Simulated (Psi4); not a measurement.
Psi4 1.11, PBE/def2-svp: Mo(NMe)2(OH)(OMe) (C[N]=[Mo]([OH])(=[N]C)[O]C), 18 atoms. The geometry is a generated start, not checked to be a minimum at this level.

```yaml
task: energy
method: pbe
basis: def2-svp
memory: 3 GB
maxiter: 100
keys_of_the_molecule_block: symmetry c1
scf_type: df (default)
guess: auto, which took SAD (default)
scf_initial_accelerator: adiis (default)
e_convergence: 1e-06 (default)
d_convergence: 1e-06 (default)
dft_radial_points: 75 (default)
dft_spherical_points: 302 (default)
effective_core_potentials: those of the basis set, past Kr
basis_functions: 179
grid_points: 385894
```

```xyz
18

Mo    -0.4825     0.6227     0.1714
N     -0.5931    -0.5836     1.4245
C     -0.7108    -1.6882     2.3042
H     -0.2296    -2.5818     1.8839
H     -0.2381    -1.4705     3.2701
H     -1.7649    -1.9258     2.4922
N     -0.6014    -0.0884    -1.4190
C     -0.7263    -0.9022    -2.5725
H     -0.4945    -1.9525    -2.3453
H     -1.7473    -0.8565    -2.9703
H     -0.0446    -0.5655    -3.3636
O     -1.8825     1.7970     0.3639
H     -2.7431     2.2001     0.2396
O      1.1432     1.4080     0.2915
C      2.4993     1.6068     0.0972
H      2.7590     2.6608     0.2705
H      3.0807     0.9816     0.7969
H      2.7767     1.3378    -0.9352
```

Charge 0 and multiplicity 1 are set for this test and not shown to be the ground state.

One run each on 2 threads. Values of diis_max_vecs tried: 3, 6, 10 (default), 20.

Task: Which value of diis_max_vecs needs the fewest SCF iterations, and what happens away from it?

Result: Fewest SCF iterations, within one of each other: 10 (default) with 13, 20 with 13. The count rises to 89 at 3. All converge to one solution.

| diis_max_vecs | SCF iterations | end |
|---|---|---|
| 3 | 89 | same solution |
| 6 | 16 | same solution |
| 10 (default) | 13 | same solution |
| 20 | 13 | same solution |
